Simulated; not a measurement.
**Os under a change: biaxial strain +2.50 %, plane normal [001], relaxed out of plane**

Take Os in the hcp (Mg type) structure (space group P6_3/mmc, No. 194; a = 2.754 Å, c = 4.347 Å; relaxed with 0.1 eV smearing) as the base. Axes: x lies along a and z along c of the hexagonal cell.

Now apply this change: tensile biaxial strain of 2.50 % in the plane normal to [001], as in epitaxy on a mismatched substrate; the out-of-plane cell vector and the atoms relax.

Method: PBE (PAW; 420 eV plane waves; no spin-orbit coupling). k-mesh 24×24×13 (Γ-centred); smearing 0.1 eV (Fermi–Dirac).

```json
[
 {"quantity": "volume per atom", "base": "14.28 Å³", "changed": "14.80 Å³", "shift": "+0.52 Å³"},
 {"quantity": "space group", "base": "P6_3/mmc (No. 194)", "changed": "P6_3/mmc (No. 194)", "shift": "–"},
 {"quantity": "shortest interatomic distance", "base": "5.090 bohr", "changed": "5.090 bohr", "shift": "+0.0007 bohr"},
 {"quantity": "band gap", "base": "zero", "changed": "zero", "shift": "–"},
 {"quantity": "out-of-plane strain", "base": "–", "changed": "-1.34 %", "shift": "–"},
 {"quantity": "ratio −ε⊥/ε∥", "base": "–", "changed": "0.54", "shift": "–"}
]
```

No phonon test of stability was made. All final runs are without spin polarisation.
